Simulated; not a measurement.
System: Ti-vacancy pair (Ti on one host Cu site, one Cu site vacant) in fcc Cu (neutral cell). Computed with PBE, PAW (plane waves to 420 eV).

Settings: 32 host sites, the relaxed PBE lattice, a 2×2×2 k-point mesh shifted by half a step, smearing 0.10 eV, spin-restricted, no image-charge correction. Static, classical nuclei. Forms of the defect that were not tried may lie lower. The start lies 0.070 eV above the lowest site run (PBE).

Barriers: single points on a 4×4×4 k-point mesh shifted by half a step at the bands' geometries (they differ from the bands' own by up to 0.24 eV, and are uncertain by about as much).

The step: the Ti atom itself jumps into the vacancy (Ti-vacancy distance between ideal sites 2.57 Å throughout); the atom moves 2.29 Å along (0.00, 0.45, 0.45) of the unit cell; the moving atom starts with neighbours 4 Cu at 2.56, 2 Cu at 2.59, 4 Cu at 2.64, Cu at 2.68 Å and ends with 4 Cu at 2.56, 2 Cu at 2.59, 4 Cu at 2.64, Cu at 2.68 Å.

Task: What is the computed migration barrier of this step (PBE, PAW)?

Result: 0.50 eV, the same both ways. At the saddle the moving atom has neighbours 4 Cu at 2.46, 4 Cu at 2.81 Å. The program found a first-order saddle point.
